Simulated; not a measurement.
# Input and output of a self-consistent single point for Mn3Si (Fm-3m, 4 atoms in the cell) (unnamed code)

Level of theory: LDA (PW92), PAW files made with PBE (plane waves; the unnamed code).

This input was run:

Unnamed-code input:
```yaml
# Mn3Si
crystal:
  lattice:
    - [0.000000, 2.821920, 2.821920]
    - [2.821920, 0.000000, 2.821920]
    - [2.821920, 2.821920, 0.000000]
  atoms:
    - { symbol: Mn, position: [0.250000, 0.250000, 0.250000], spin: 4.0 }
    - { symbol: Mn, position: [0.750000, 0.750000, 0.750000], spin: 4.0 }
    - { symbol: Mn, position: [0.500000, 0.500000, 0.500000], spin: 4.0 }
    - { symbol: Si, position: [0.000000, 0.000000, 0.000000] }
kpoints:
  mp_grid: { grid: [7, 7, 7] }
hamiltonian:
  xc: lda
  pseudopotentials: { paw: { folder: ./paw }, kind: paw }
magnetization:
  spin_polarized: true
scf:
  occupations: { method: fermi_dirac, width: 0.0073 Ry }
output:
  forces: true
  eigenvalues: true
  stress: true
```

Log, with long lists cut:

```
WARN basis.ecutwfc = 420 eV, the default
WARN dft: RAYON_NUM_THREADS=1 ignored (pool sized by the plan → 1); use --threads N
Pseudopotentials: kind: paw
Pseudopotential: Mn, paw, valence charge 15
Pseudopotential: Si, paw, valence charge 4
Crystal: 4 atoms, lattice volume = 44.943 Å³
Basis set: ecut = 420 eV, 893 PW (Γ)
Bands: 37, of which v1, the nominal top of the filled ones, is band 25 counted from 1 (24 counted from 0)
Symmetry: 48 space group operations
Space group: Fm-3m (ITA 225), of the structure as read, at distance tolerance 3.6e-5 Å
Magnetic group: BNS 225.116 (UNI 1618), of the structure as read, at distance tolerance 3.6e-5 Å
k-points: 20 of 343
PAW frozen core: Mn, regenerated for the run's functional, and the local potential with it
PAW frozen core: Si, regenerated for the run's functional, and the local potential with it
Initial density: superposition of atomic densities (chi_scale 0.1, normalization cell)
Starting moments: Σ|m| = 12 μB on 3 of 4 sites
Initial wavefunctions: pseudopotential atomic-orbital guess
Eigensolver: davidson
Functional: x = slater, c = lda
SCF iter   1: F=—  HF=-12139.469407 eV  |F-HF|=—  |Δ(HF+E_count)|=         —  Δρ=3.60e-1 (↑3.60e-1 ↓2.45e-1)  dr2=5.90e0  dr2_m=3.72e1  M=2.132 μB ∫|m|=2.206 μB  β_m=0.30  ethr=3.10e-3  ⟨swp⟩=5.8  Hψ=5534  notcnv=0
Mixer restart at iter 1: flushing history
all-band conjugate gradients solve this SCF's bands
preconditioner: auto → Kerker (q_TF=auto, 2.768 Å⁻¹)
spin=Collinear: Kerker preconditioning applied to the charge; magnetization (m = ρ↑ − ρ↓) channel mixes plain (no charge-response kernel on spin).
SCF iter   2: F=—  HF=-12133.673213 eV  |F-HF|=—  |Δ(HF+E_count)|=    5.80e0  Δρ=2.15e-1 (↑2.15e-1 ↓1.93e-1)  dr2=5.39e-1  dr2_m=1.70e1  M=2.364 μB ∫|m|=2.442 μB  β_m=0.57  ethr=3.10e-3  ⟨swp⟩=2.7  Hψ=2990  notcnv=0  defer=68
SCF iter   3: F=—  HF=-12134.080066 eV  |F-HF|=—  |Δ(HF+E_count)|=   4.07e-1  Δρ=6.38e-2 (↑6.38e-2 ↓4.41e-2)  dr2=1.87e-1  dr2_m=1.17e0  M=1.895 μB ∫|m|=1.984 μB  β_m=0.61  ethr=1.10e-3  ⟨swp⟩=3.0  Hψ=2943  notcnv=0  defer=68
SCF iter   4: F=—  HF=-12133.905504 eV  |F-HF|=—  |Δ(HF+E_count)|=   1.75e-1  Δρ=3.48e-2 (↑2.18e-2 ↓3.48e-2)  dr2=2.71e-1  dr2_m=2.95e-1  M=1.532 μB ∫|m|=2.461 μB  β_m=0.80  ethr=3.81e-4  ⟨swp⟩=2.0  Hψ=2936  notcnv=0  defer=70
SCF iter   5: F=—  HF=-12133.723824 eV  |F-HF|=—  |Δ(HF+E_count)|=   1.82e-1  Δρ=2.34e-2 (↑1.11e-2 ↓2.34e-2)  dr2=1.18e-1  dr2_m=1.01e-1  M=1.233 μB ∫|m|=3.183 μB  β_m=0.84  ethr=3.81e-4  ⟨swp⟩=2.8  Hψ=2789  notcnv=0  defer=69
SCF iter   6: F=—  HF=-12133.805983 eV  |F-HF|=—  |Δ(HF+E_count)|=   8.22e-2  Δρ=6.43e-3 (↑6.43e-3 ↓4.39e-3)  dr2=3.68e-2  dr2_m=1.23e-3  M=1.271 μB ∫|m|=2.933 μB  β_m=0.67  ethr=2.41e-4  ⟨swp⟩=2.3  Hψ=2666  notcnv=0  defer=69
SCF iter   7: F=—  HF=-12133.810021 eV  |F-HF|=—  |Δ(HF+E_count)|=   4.04e-3  Δρ=6.82e-3 (↑6.34e-3 ↓6.82e-3)  dr2=1.10e-3  dr2_m=1.75e-2  M=1.305 μB ∫|m|=2.960 μB  β_m=0.84  ethr=7.52e-5  ⟨swp⟩=2.0  Hψ=2449  notcnv=0  defer=69
   [... 2 lines left out ...]
SCF iter  10: F=—  HF=-12133.808524 eV  |F-HF|=—  |Δ(HF+E_count)|=   8.76e-6  Δρ=1.41e-4 (↑8.58e-5 ↓1.41e-4)  dr2=2.13e-5  dr2_m=1.48e-6  M=1.260 μB ∫|m|=3.102 μB  β_m=0.91  ethr=1.97e-7  ⟨swp⟩=1.6  Hψ=1697  notcnv=0  defer=69
SCF iter  11: F=—  HF=-12133.808521 eV  |F-HF|=—  |Δ(HF+E_count)|=   3.21e-6  Δρ=9.22e-5 (↑9.22e-5 ↓5.91e-5)  dr2=8.33e-6  dr2_m=3.14e-7  M=1.260 μB ∫|m|=3.105 μB  β_m=0.96  ethr=4.34e-8  ⟨swp⟩=2.2  Hψ=1896  notcnv=0  defer=69
SCF iter  12: F=—  HF=-12133.808523 eV  |F-HF|=—  |Δ(HF+E_count)|=   1.56e-6  Δρ=4.87e-5 (↑4.87e-5 ↓1.48e-5)  dr2=1.63e-6  dr2_m=1.27e-7  M=1.260 μB ∫|m|=3.104 μB  β_m=0.98  ethr=1.70e-8  ⟨swp⟩=1.6  Hψ=1618  notcnv=0  defer=69
SCF iter  13: F=—  HF=-12133.808523 eV  |F-HF|=—  |Δ(HF+E_count)|=   4.72e-8  Δρ=1.48e-5 (↑1.48e-5 ↓8.15e-6)  dr2=4.97e-8  dr2_m=4.56e-8  M=1.260 μB ∫|m|=3.104 μB  β_m=0.99  ethr=3.32e-9  ⟨swp⟩=2.0  Hψ=1668  notcnv=0  defer=69
SCF iter  14: F=—  HF=-12133.808523 eV  |F-HF|=—  |Δ(HF+E_count)|=   6.78e-9  Δρ=4.02e-6 (↑2.35e-6 ↓4.02e-6)  dr2=1.98e-9  dr2_m=4.09e-9  M=1.260 μB ∫|m|=3.104 μB  β_m=0.99  ethr=1.01e-10  ⟨swp⟩=2.0  Hψ=1758  notcnv=0  defer=69
SCF iter  15: F=-12133.808523 eV  HF=-12133.808523 eV  |F-HF|=5.02e-9  |Δ(HF+E_count)|=  3.78e-10  Δρ=2.02e-6 (↑2.02e-6 ↓1.40e-6)  dr2=5.44e-9  dr2_m=9.40e-11  M=1.260 μB ∫|m|=3.104 μB  ethr=4.03e-12  ⟨swp⟩=6.4  Hψ=4582  notcnv=0
SCF 1 converged in 15 iterations: F = -12133.808523 eV  dr2 = 5.44e-9
WARN: the starting moments were not kept: 2 of 3 ended reversed and 1 kept their direction, counting a site from 0.1 μB …
SCF converged after 15 iterations
Magnetization: 1.2597 μB (25.1299 up, 23.8701 down)
Absolute magnetization: 3.1041 μB (∫|ρ↑−ρ↓|, with the PAW one-centre terms)
Spin contamination: 0.6898 ħ² per cell (⟨S²⟩ above its minimum at these occupations)
Per-site moments (μB) at R_I (Å): [(-0.42992791359435345, 1.0080899430720456), (-0.4299279135943538, 1.0080899430720456), (2.044880367552768, 1.0080899430720456), (0.023289277250732498, 1.0080899430720456)]
Free energy (F): -12133.808523 eV
Harris-Foulkes:  -12133.808523 eV  (|F-HF|=5.02e-9)
Internal energy: -12133.670215 eV  (E = F + TS)
E sigma→0 (E₀):  -12133.739369 eV
Entropy (-TS):   -0.138307 eV (-34.577 meV/atom)
Fermi energy:    17.562848 eV
--- Per-component energies (eV) ---
  E_band       = -536.863200
  E_kinetic    = 1009.736620
  E_local      = -6310.624212  (includes V_loc(G=0)·N_el)
  E_nonlocal   = 1403.230324
  E_hartree    = 2441.551161
  E_xc         = -388.008195
  E_vxc        = -474.945066  (∫ρ·V_xc dr)
  E_paw        = -4290.564509  (= ΣΔE_a)
  E_vpaw       = -1047.361340  (= ΣTr[D̂ρ^β])
  E_aug_tail   = 0.000307  (compensation charges beyond the density's cutoff)
  E_ewald      = -6000.227903
  E_core_change = 1.236191  (= ΣΔE_core)
  E_smearing   = -0.138307  (= −TS)
  E_closure    = 0.000000  (closes the sum)
  Σ components = -12133.808523   (vs F -12133.808523, Δ=0.00e0)
--- Forces (eV/Å), atoms counted from 1 ---
  atom   1  Mn     0.00000000    -0.00000000     0.00000000
   [... zero for the other atoms too ...]
  max |Σ_I F_I| component: 1.85e-17 eV/Å
--- Stress (GPa, compression-positive) ---
      -17.643648       0.000000      -0.000000
        0.000000     -17.643648      -0.000000
        0.000000       0.000000     -17.643648
  P = ⅓ Tr σ = -17.6436 GPa (-176.436 kbar)
  The stress holds the Pulay correction. Without it, at fixed plane waves, as pw.x and ABINIT print it: P = -17.8871 GPa
--- Band table (eV; the first three rows and the last of 40) ---
  k-point 0 ↑: bands = ["-62.0303", "-60.4140", "-60.3850", "-31.1601", "-31.1601", "-31.1601", "-29.6175", "-29.6175", "-29.6175", "-29.5005", "-29.5005", "-29.5005", "6.3785", "13.5977", "13.5977", "13.7384", "13.7384", "13.7384", "15.0041", [...]
  k-point 1 ↑: bands = ["-62.0296", "-60.4130", "-60.3867", "-31.1619", "-31.1619", "-31.1605", "-29.6112", "-29.6112", "-29.6072", "-29.5122", "-29.5053", "-29.5053", "6.6580", "13.3158", "13.3158", "13.3956", "14.2523", "14.2523", "14.9010", [...]
  k-point 2 ↑: bands = ["-62.0280", "-60.4099", "-60.3913", "-31.1657", "-31.1657", "-31.1608", "-29.5945", "-29.5945", "-29.5846", "-29.5384", "-29.5186", "-29.5186", "7.4332", "12.4375", "13.1926", "13.1926", "14.7110", "14.7835", "14.7835", [...]
  k-point 19 ↓: bands = ["-60.8501", "-60.8488", "-59.8017", "-30.1201", "-30.0734", "-30.0488", "-30.0136", "-29.9472", "-29.9384", "-28.9646", "-28.9530", "-28.9343", "9.1002", "12.2407", "12.4181", "13.8266", "14.4518", "15.4138", "15.5783", [...]
```

The run converged in 15 iterations.

The starting cell comes from a database of computed structures (which also holds hypothetical and non-ambient phases and stackings), without a prior relaxation at this level. The magnetic order is the one reached from the typed start; others were not searched systematically. The program warned that a starting moment was not kept. With a pressure of about -18 GPa the cell is away from its equilibrium volume at this level. The unnamed code's pressure includes its estimate of the finite-basis (Pulay) stress.
